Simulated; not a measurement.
Base system: ZrS$_{2}$ in the CdI2 type structure (space group P-3m1, No. 164; a = 3.578 Å, c = 5.540 Å; layered, stacked along the Cartesian z axis). Axes: x lies along a and z along c of the hexagonal cell.

Perturbation: the cell is compressed by 0.33 % along x with no lateral relaxation; the atoms relax in the strained cell.

Levels (PAW): PBEsol-D3(BJ) (420 eV, scalar-relativistic without spin-orbit coupling); r2SCAN (500 eV, no spin-orbit coupling).

The geometry is relaxed with PBEsol-D3(BJ).

- PBEsol-D3(BJ) gap character: indirect, Γ → M₂
- PBEsol-D3(BJ) band gap: 0.27 eV
- PBEsol-D3(BJ) width of the top valence band: 2.22 eV

Problem. How does going to r2SCAN change the gap character, band gap and width of the top valence band?

Solution. The gap character is still indirect, Γ → M₂; the band gap goes up by 0.36 eV, from 0.27 eV to 0.63 eV; the width of the top valence band grows by 0.07 eV (2.22 eV → 2.29 eV).

Single points use the geometry relaxed with PBEsol-D3(BJ). No phonon test of stability was made. The zero or small gap of ZrS2 can change with the level of theory. Labels are those of the standard path for the strained cell's space group, C2/m; M₂ here is an L point of the unstrained hexagonal cell, not its M point.
